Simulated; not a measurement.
## Mg_Hf in monoclinic HfO2

Level of theory: PBE, PAW (plane waves to 420 eV). Cell: 96 sites, 2×2×2; final energies on a 2×2×2 shifted mesh. Site at the start: the Hf site. Finite-size correction: monopole term and site-potential alignment. Dielectric constants: PBE linear response of the host. Host gap at this level: 4.04 eV. Finite-size and sampling errors can reach tenths of an eV here. Levels are measured in PBE's own, too narrow, gap. Spin–orbit coupling is left out, which matters for these heavy elements. Each state is the lowest found from its start. The neutral defect, with two holes, was run only without spin polarisation; a triplet, which may lie lower, wasn't tried.

Formation energies E_f are given with the Fermi level at the valence-band maximum. Chemical conditions: Hf-rich (Δμ(Hf) = 0.00 eV, Δμ(Mg) = -0.18 eV, bounded by rock-salt MgO; only phases computed here count, gases as isolated molecules at 0 K); O-rich (Δμ(Hf) = -10.38 eV, Δμ(Mg) = -5.37 eV, bounded by rock-salt MgO; only phases computed here count, gases as isolated molecules at 0 K). Reference phases: Hf: hcp Hf, Mg: hcp Mg.

```
charge         moment (μB)  point group  largest move off a lattice site (Å)  image correction with alignment (eV)  E_f, Hf-rich (eV)  E_f, O-rich (eV)
------  ------------------  -----------  -----------------------------------  ------------------------------------  -----------------  ----------------
+1*                    1.0           C1                                 0.13                                     –                  –                 –
0†      not spin-polarised            –                                 0.14                                  0.00               7.52              2.33
−1†                    1.0            –                                 0.14                                  0.40                  –                 –
−2      not spin-polarised           C1                                 0.15                                  0.91               7.69              2.50
```

* At this level the carrier isn't localised at the defect: at charge +1 holes occupy the valence band. Such a state is shallow or no state of the defect, and this cell gives it no level.

† Not settled in this cell, so no level is given: charge 0: a level filled in part, carriers not clearly localised, level within 0.1 eV of a band edge or past it; charge −1: carriers not clearly localised.

Point groups are those of the whole cell at tolerances of 0.03 and 0.1 Å ("near" where only the looser one holds); none is given for unsettled states.

Flagged in the runs: a host whose relaxation on this sampling wasn't shown to rest, a strain field that reaches the edge of the cell.

All states together cost about 9 core-hours (a rough figure).
